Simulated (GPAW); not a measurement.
## Several settings converged on TiB2 (P6/mmm, 3 atoms in the cell)

```
TiB2
1.0
    1.50743    -2.61094     0.00000
    1.50743     2.61094     0.00000
    0.00000     0.00000     3.21385
Ti B
1 2
Direct
  0.00000   0.00000   0.00000
  0.33333   0.66667   0.50000
  0.66667   0.33333   0.50000
```

Base method: PBE, GPAW PAW datasets PBE (gpaw-data 1.0.1) (plane waves; GPAW).

Base settings: mode = pw; ecut = 950 eV; xc = PBE; kpts = 6 6 5; mesh shift (steps) = 0 0 0; occupations.name = fermi-dirac; occupations.width = 0.1 eV; nbands = -7; convergence.density = 1e-05 e/electron; convergence.energy = 1e-05 eV/electron.

The count of work is k-points × plane waves × bands × iterations; it is no time. Core times come from one kind of shared machine, to one figure; runs under 30 s give none.

**The force threshold of a relaxation**

On TiB₂ (P6mm, 3 atoms in the cell): one atom moved by 0.15 angstrom.

In this ladder: optimizer = BFGS.

The mesh stays at the base's, so the ladder's end is converged at best in this setting alone.

Only quantities that move along the ladder and can be compared are tabulated.

| fmax | largest force left (eV/Å) | relaxation steps |
|---|---|---|
| 0.2 eV/Å | 0.0787 | 2 |
| 0.1 eV/Å | 0.0787 | 2 |
| 0.05 eV/Å | 0.0020 | 3 |
| 0.03 eV/Å | 0.0020 | 3 |
| 0.02 eV/Å | 0.0020 | 3 |
| 0.01 eV/Å | 0.0020 | 3 |
| 0.005 eV/Å | 0.0020 | 3 |
| 0.002 eV/Å | 0.0004 | 4 |
| 0.001 eV/Å | 0.0004 | 4 |

Coarsest fmax that holds the largest force left within 0.02 eV/Å of the last step, with all finer ones: 0.05 eV/Å; the step before is off by 0.078 eV/Å.

**The size of a vacancy's supercell**

On TiB₂ (P6/mmm, 3 atoms in the cell), and larger cells.

Steps: 1 x 1 x 1 supercell, one B atom taken out, nothing relaxed; 2 x 1 x 1 supercell, one B atom taken out, nothing relaxed; and so on, with the mesh thinned in proportion.

Only quantities that move along the ladder and can be compared are tabulated.

| atoms | energy of the cell with the vacancy less the whole one (holds the removed atom on the program's zero: only its change counts) (eV) | count of work / last | core time / last (rough) |
|---|---|---|---|
| 3 | 10.269 | 0.060 | – |
| 6 | 10.318 | 0.23 | 0.2 |
| 12 | 10.267 | 0.35 | 0.2 |
| 24 | 10.055 | 1.0 | 1 |

Smallest size that holds the energy of the cell with the vacancy less the whole one (holds the removed atom on the program's zero: only its change counts) within 0.1 eV: not settled: the last two steps still differ by 0.21 eV, over half the tolerance, so the ladder does not show it.

On the base run: the starting cell has typed, rounded lattice constants, without a prior relaxation at this level. Its lattice was rescaled by up to half a per cent. Spin polarisation is off. Without a gap this mesh is coarse (it stands for a supercell whose shortest vector is 16 Å).
